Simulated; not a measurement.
Consider CdS in the wurtzite structure (space group P6_3mc, No. 186; a = 4.196 Å, c = 6.830 Å).

Level of theory: PBE, scalar-relativistic without spin-orbit coupling.

Carriers are added at fixed cell with a uniform background; the Fermi–Dirac width is that of 300 K.

One change was made to it. Results:

```json
[
 {"quantity": "Fermi level relative to the doped band's edge (positive inside the band; to 0.05 eV)", "base": "–", "after": "+1.25 eV"},
 {"quantity": "gap between the host's bands", "base": "1.11 eV", "after": "1.08 eV"},
 {"quantity": "gap character", "base": "direct at Γ", "after": "direct at Γ"}
]
```

Q: What was done to the base?
A) holes 1.5×10^21 cm⁻³
B) holes 1.0×10^21 cm⁻³
C) electrons 1.0×10^22 cm⁻³
D) electrons 1.0×10^21 cm⁻³

A: D, electrons 1.0×10^21 cm⁻³. For comparison, the Fermi level from band edge in the other runs: holes 1.0×10^21 cm⁻³ gives +0.15 eV; electrons 1.0×10^22 cm⁻³ gives +2.40 eV; holes 1.5×10^21 cm⁻³ gives +0.20 eV.

Carriers are added with a uniform compensating background; total energy and stress of such cells depend on the potential's zero and are not compared; many-body gap narrowing is missing at this level. Relaxations started from symmetric cells, and stability against distortions was not tested.
